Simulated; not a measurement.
The parent structure is BP in the zinc blende structure (space group F-43m, No. 216).

```yaml
crystal:
  lattice:
    - [0.00000, 2.26010, 2.26010]
    - [2.26010, 0.00000, 2.26010]
    - [2.26010, 2.26010, 0.00000]
  atoms:
    - { symbol: B, position: [0.00000, 0.00000, 0.00000] }
    - { symbol: P, position: [0.25000, 0.25000, 0.25000] }
```

Cartesian axes are those of the cell as printed.

Computed with PBEsol, no spin-orbit coupling.

The change: an isotropic linear strain of −2.50 %; the atoms relax in the strained cell.

**Question.** Predict the stress tensor and what it implies for the stiffness.

**Answer.** Stress of the strained cell less that of the base (GPa, compression positive):
```
  14.84    0.00    0.00
   0.00   14.84    0.00
   0.00    0.00   14.84
```

Then B = −ΔP/(ΔV/V₀) with ΔV/V₀ = -0.0731 gives secant stiffness values (nonlinear terms included at this strain): B ≈ 203 GPa.

As a check, the harmonic strain energy −½ V₀ Δσ:ε is 40 meV/atom; the computed energy rise is 37 meV/atom.

No phonon test of stability was made.
